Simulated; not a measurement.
Adsorption energy and surface dipole of H on the 1x1 (0001) surface of hcp Ru, one in a 1x1 cell, started at the site 'hollow Ru-Ru-Ru', worked from the runs' numbers; total energies count from the potentials' own zero.

Method: PBE (plane waves to 420 eV, PAW).

Model: slab of 4 Ru layers, 6.3 Å thick at the start under the adsorbate (thin: gaps and levels are the slab's own), 12x12x1 mesh, Fermi-Dirac 0.1 eV, dipole correction, 2 atoms held, the rest relaxed; start symmetry kept, larger cells not searched; no spin, no spin-orbit, no U, no dispersion correction. At the end it is bonded to 3 Ru. In PBE it is, or lies within 0.03 eV of, the lowest of the starts that converged.

```tsv
quantity	value
slab with the adsorbate	-23529.069 eV
clean slab, same cell and mesh	-23512.632 eV
reference, ½ H2(g)	-15.872 eV
area of the cell	6.41 Å²
change of the step from the bottom to the top vacuum level	-0.044 eV
```

Problem. What is the adsorption energy against this reference?

Solution. E(slab + adsorbate) − E(slab) − E(reference) = -0.57 eV, so in this state the adsorbate is more stable than in the reference, at a coverage of 15.59 a nm².
